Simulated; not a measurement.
# Effect of O on a Ti site (antisite), symmetric start on BaTiO3

Take a 10-atom supercell of BaTiO$_{3}$ (space group P4mm, No. 99; a = 3.973 Å, c = 4.112 Å) at its relaxed geometry as the base.

It is then changed as follows: one Ti atom is replaced by O, atoms relaxed at fixed cell.

Computed with r2SCAN, no spin-orbit coupling, earlier PAW set. Settings: 6×6×6 k-points, 0.01 eV Fermi–Dirac smearing.

```tsv
quantity	base	changed	shift
largest displacement of a host atom from its site in the perfect cell, measured relative to the Ba atoms	–	0.32 Å	–
```

Other magnetic orders, which the real material may have, were not ruled out. The cell is small, so the values are those of an ordered compound at a high defect concentration; dilute-limit values will differ. The defect started on the symmetric site and kept its symmetry, so it may sit on a saddle. No Hubbard U is applied, and correlation can decide whether such a compound is a metal. Spin-polarised in the final run: O on a Ti site (antisite); the other runs are not. The defect cell keeps local moments (0.63 μB on the O at the Ti site; absolute moment 3.35 μB per cell), which cancel to a total of 0.0 μB.
